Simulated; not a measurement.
## A computed series for TlBr: pressure series

Base system: TlBr in the CsCl type structure (space group Pm-3m, No. 221; a = 4.053 Å).

Cell and atoms are relaxed at each pressure.

Level of theory: PBE (PAW; 420 eV plane waves; without spin-orbit coupling).

```json
[
 {"variant": "base", "electron mass": "0.18 mₑ along k, 0.24 mₑ across (at X)", "density": "7.09 g/cm³", "band gap": "1.99 eV"},
 {"variant": "pressure −2 GPa", "electron mass": "0.23 mₑ along k, 0.29 mₑ across (at X)", "density": "6.12 g/cm³", "band gap": "2.28 eV"},
 {"variant": "pressure −1 GPa", "electron mass": "0.20 mₑ along k, 0.26 mₑ across (at X)", "density": "6.68 g/cm³", "band gap": "2.12 eV"},
 {"variant": "pressure 0.9 GPa", "electron mass": "0.17 mₑ along k, 0.23 mₑ across (at X)", "density": "7.39 g/cm³", "band gap": "1.89 eV"},
 {"variant": "pressure 2.1 GPa", "electron mass": "0.15 mₑ along k, 0.22 mₑ across (at X)", "density": "7.73 g/cm³", "band gap": "1.77 eV"},
 {"variant": "pressure 4.5 GPa", "electron mass": "0.13 mₑ along k, 0.20 mₑ across (at X)", "density": "8.27 g/cm³", "band gap": "1.56 eV"},
 {"variant": "pressure 9 GPa", "electron mass": "0.19, 0.30, 0.30 mₑ (at R)", "density": "9.05 g/cm³", "band gap": "1.16 eV"},
 {"variant": "pressure 15 GPa", "electron mass": "0.16, 0.27, 0.27 mₑ (at R)", "density": "9.85 g/cm³", "band gap": "0.60 eV"},
 {"variant": "pressure 22.5 GPa", "electron mass": "–", "density": "10.65 g/cm³", "band gap": "zero"},
 {"variant": "pressure 30 GPa", "electron mass": "–", "density": "11.31 g/cm³", "band gap": "zero"}
]
```

The mesh was chosen for an insulator and is coarse for the gapless case. With Tl present, leaving out spin-orbit coupling can change the band edges. Load acts through the strain it causes; cell and atoms are relaxed under it. Masses are band curvatures over ±0.01 Å⁻¹ around the edge. Along k means along the line from Γ to the band edge. No phonon test of stability was made. No other phases were tried under pressure. The final runs are not spin-polarised. Gaps under 0.05 eV, about the width of the smearing, are given as zero. A zero or small gap of TlBr under pressure 22.5 GPa and TlBr under pressure 30 GPa can be the functional's error rather than a property of the material.
